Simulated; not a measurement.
Start from Mg2Sn (space group Fm-3m, No. 225).

```yaml
crystal:
  lattice:
    - [0.00000, 3.40806, 3.40806]
    - [3.40806, 0.00000, 3.40806]
    - [3.40806, 3.40806, 0.00000]
  atoms:
    - { symbol: Sn, position: [0.00000, 0.00000, 0.00000] }
    - { symbol: Mg, position: [0.25000, 0.25000, 0.25000] }
    - { symbol: Mg, position: [0.75000, 0.75000, 0.75000] }
```

Cartesian axes are those of the cell as printed.

Computed with PBE, no spin-orbit coupling.

Before the change:

```
Quantity                        Result
-----------------------------  -------
Pressure                       0.0 GPa
Shortest interatomic distance  2.951 Å
```

Modification: biaxial strain −1.38 %, plane normal [001], relaxed out of plane (Cartesian); in-plane vectors clamped, the third vector and the atoms free.

**Question.** Estimate the effect on the pressure.

**Answer.** The pressure (mean of the normal stresses, compression positive) goes from zero to 0.8 GPa.

**Question.** What happens to the shortest interatomic distance?

**Answer.** The shortest interatomic distance falls by 0.017 Å, from 2.951 Å to 2.934 Å.

No phonon test of stability was made.
